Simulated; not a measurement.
## NiS2 under a change: pressure 5 GPa

The reference is NiS2 (space group Pnnm, No. 58; a = 4.523 Å, b = 5.488 Å, c = 3.481 Å; non-magnetic; a cell from a computed database, its experimental status unchecked).

It is then changed as follows: cell and atoms relaxed at a pressure of 5 GPa.

Method: PBEsol, PAW, cutoff 420 eV, no SOC. k-mesh 10×9×13 (Γ-centred); smearing 0.05 eV (Fermi–Dirac).

The density increases by 0.18 g/cm³, from 4.72 g/cm³ to 4.90 g/cm³ and the enthalpy H = E + PV relative to the base's energy comes out as +0.44 eV/atom. The band gap is still zero.

Final structure:

```yaml
crystal:
  lattice:
    - [4.47475, 0.00000, 0.00000]
    - [0.00000, 5.43423, 0.00000]
    - [0.00000, 0.00000, 3.42538]
  atoms:
    - { symbol: Ni, position: [0.00000, 0.00000, 0.50000] }
    - { symbol: Ni, position: [0.50000, 0.50000, 0.00000] }
    - { symbol: S, position: [0.31267, 0.11411, 0.00000] }
    - { symbol: S, position: [0.18733, 0.61411, 0.50000] }
    - { symbol: S, position: [0.81267, 0.38589, 0.50000] }
    - { symbol: S, position: [0.68733, 0.88589, 0.00000] }
```

Load acts through the strain it causes; cell and atoms are relaxed under it. Whether these cells are dynamically stable was not tested. No other phases were tried under pressure. Starting moments died away, wholly or in part, for the base; another magnetic solution may exist. The base started in P2_1 and relaxed to Pnnm at this level. All final runs are without spin polarisation. NiS2 has a high density of states at the Fermi level and may be magnetic at this level.
